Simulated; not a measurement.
A user runs the unnamed code on Sb2S3 (Pnma, 20 atoms in the cell) and asks whether the run is sound. The aim is a self-consistent single point with DFT, PBE, plane waves, PAW files.

Cell that was meant: a = 11.8839 Å, b = 3.8720 Å, c = 11.4478 Å, α = 90.00°, β = 90.00°, γ = 90.00°.

Part of the input:

Unnamed-code input:
```yaml
    - { symbol: S, position_ang: [8.315760, 2.904021, 9.289355] }
    - { symbol: S, position_ang: [2.373809, 2.904021, 7.882415] }
    - { symbol: S, position_ang: [9.510092, 0.968007, 3.565432] }
basis:
  ecutwfc: 170.0
kpoints:
  mp_grid: { grid: [1, 3, 1] }
hamiltonian:
```

Output, abridged:

```
   [... lines left out ...]
Symmetry: 8 space group operations
Space group: Pnma (ITA 62), of the structure as read, at distance tolerance 8.1e-5 Å
k-points: 2 of 3
Initial density: superposition of atomic densities (chi_scale 0.1, normalization cell, long waves kept (reshape's long-wave potential 0.03 eV rms))
Initial wavefunctions: pseudopotential atomic-orbital guess
Eigensolver: davidson
Functional: x = pbe(κ = 0.804, μ = 0.2195149727645171), c = pbe(β = 0.06672455060314922)
SCF iter   1: F=—  HF=-62597.558019 eV  |F-HF|=—  |Δ(HF+E_count)|=         —  Δρ=6.24e-2  dr2=1.61e1  ethr=3.10e-3  ⟨swp⟩=5.0  Hψ=730  notcnv=0  defer=32
all-band conjugate gradients solve this SCF's bands
preconditioner: auto → Resta (q_TF=auto, 2.306 Å⁻¹)
SCF iter   2: F=—  HF=-62588.795568 eV  |F-HF|=—  |Δ(HF+E_count)|=    8.76e0  Δρ=2.75e-2  dr2=2.24e0  ethr=3.10e-3  ⟨swp⟩=2.5  Hψ=473  notcnv=0  defer=35
   [... lines left out ...]
SCF iter   8: F=—  HF=-62587.904495 eV  |F-HF|=—  |Δ(HF+E_count)|=   2.26e-3  Δρ=2.73e-5  dr2=4.12e-6  ethr=1.01e-8  ⟨swp⟩=2.0  Hψ=314  notcnv=0  defer=30
SCF iter   9: F=—  HF=-62587.904496 eV  |F-HF|=—  |Δ(HF+E_count)|=   1.17e-6  Δρ=7.46e-6  dr2=4.92e-7  ethr=2.14e-9  ⟨swp⟩=2.0  Hψ=306  notcnv=0  defer=30
SCF iter  10: F=-62587.904497 eV  HF=-62587.904497 eV  |F-HF|=3.89e-8  |Δ(HF+E_count)|=   2.02e-7  Δρ=3.40e-6  dr2=8.14e-8  ethr=5.21e-11  ⟨swp⟩=11.5  Hψ=1172  notcnv=0
SCF 1 converged in 10 iterations: F = -62587.904497 eV  dr2 = 8.14e-8
Free energy (F): -62587.904497 eV
Internal energy: -62587.904497 eV  (E = F + TS)
E sigma→0 (E₀):  -62587.904497 eV
Fermi energy:    6.119680 eV
--- Forces (eV/Å), atoms counted from 1 ---
  atom   1  Sb    -0.34380587    -0.00000000    -0.13865081
  atom   2  Sb     0.34380587     0.00000000     0.13865081
  atom   3  Sb     0.34380587    -0.00000000    -0.13865081
  atom   4  Sb    -0.34380587     0.00000000     0.13865081
  atom   5  Sb    -0.12041224     0.00000000     0.21094257
  atom   6  Sb     0.12041224    -0.00000000    -0.21094257
  atom   7  Sb     0.12041224     0.00000000     0.21094257
  atom   8  Sb    -0.12041224    -0.00000000    -0.21094257
   [... lines left out ...]
  atom  20  S      0.04248510     0.00000000     0.41882226
--- Stress (GPa, compression-positive) ---
        0.504796      -0.000000      -0.000000
       -0.000000       1.228521      -0.000000
       -0.000000      -0.000000      -2.766616
  P = ⅓ Tr σ = -0.3444 GPa (-3.444 kbar)
  The stress holds the Pulay correction. Without it, at fixed plane waves, as pw.x and ABINIT print it: P = -164.7996 GPa
```

Task: Is anything amiss in this input, and did it matter?

Result: The run is not sound. The fault is a basis or grid far too coarse for these potentials. The error of an incomplete plane-wave basis or grid does not cancel at such settings. To fix it, restore the cutoff that the potentials need and check convergence. The run converged in 10 iterations without an error; against the sound input the free energy rises by 5.93 eV/atom, the pressure goes from 0.04 to -0.34 GPa, the largest force goes from 0.122 to 0.421 eV/Å and the gap on the mesh goes from 1.562 to 1.921 eV. At a fixed set of plane waves, without the program's Pulay estimate, the pressure is -164.80 GPa against 0.03 GPa.

An input that runs soundly differs in these lines (not the only fix; some lines may just follow from the change or write a value another way):
```diff
-basis:
-  ecutwfc: 170.0
```

With that input, the run converged in 10 iterations: free energy E − TS (on the zero of these files) -62706.5016 eV; top of the valence band (on the code's own zero) 6.25 eV; gap on the k-point mesh 1.56 eV; pressure 0.04 GPa; largest force (vector length) 0.122 eV/Å (DFT, PBE, plane waves, PAW files).

On the sound input: the starting cell comes from a database of computed structures (which also holds hypothetical and non-ambient phases and stackings), without a prior relaxation at this level. Its lattice was rescaled by a random factor within 2.5 % of one. Spin-orbit coupling is off. The unnamed code's pressure includes its estimate of the finite-basis (Pulay) stress.
